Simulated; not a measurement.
Take BaLiF$_{3}$ in the cubic perovskite structure (space group Pm-3m, No. 221; a = 3.958 Å; a cell from a computed database, its experimental status unchecked) as the base.

Perturbation: full substitution F → Br, then cell and atoms are relaxed.

Levels (PAW): PBEsol (420 eV, spin-orbit coupling left out); PBEsol+SOC (420 eV, noncollinear with spin-orbit coupling).

The geometry is relaxed with PBEsol.

```
Item                                      Result
--------------------------  --------------------
PBEsol gap character             indirect, R → Γ
PBEsol electron mass        0.35, 0.59 mₑ (at Γ)
PBEsol smallest direct gap               3.47 eV
```

Question: How does going to PBEsol+SOC change the gap character, hole mass, electron mass and smallest direct gap?

Answer: The gap character remains indirect, R → Γ; the hole mass (degenerate bands, along [100]) comes out as 0.56, 0.84 mₑ (at R); the electron mass (degenerate bands, along [100]) remains 0.35, 0.59 mₑ (at Γ); the smallest direct gap falls by 0.18 eV, from 3.47 eV to 3.29 eV.

Single points use the geometry relaxed with PBEsol. Differences between runs with and without spin-orbit coupling are approximate. Effective masses come from finite differences of ±0.01 Å⁻¹. Stability against distortions was not tested. As relaxed here, BaLiBr3 is a hypothetical phase, not in the database extracts checked. Many cubic perovskites are stable only at high temperature; tilts and polar distortions were not tested.
